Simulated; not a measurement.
Consider CaAlSiH (space group P3m1, No. 156; a = 4.143 Å, c = 4.700 Å; a cell from a computed database, its experimental status unchecked).

All numbers come from PBE, no SOC.

One change was made to it. Results:

```csv
quantity,base,after
width of the top valence band,2.06 eV,2.31 eV
density,2.29 g/cm³,2.42 g/cm³
```

Question: Which change produced these results?
A. pressure −1 GPa
B. pressure 0.7 GPa
C. pressure −2 GPa
D. pressure 3 GPa

Answer: D, pressure 3 GPa. For comparison, the width of the top valence band in the other runs: pressure −1 GPa gives 1.98 eV; pressure −2 GPa gives 1.90 eV; pressure 0.7 GPa gives 2.11 eV.

The levels and masses belong to the bands next to the band gap. Load acts through the strain it causes; cell and atoms are relaxed under it. Stability against distortions was not tested.
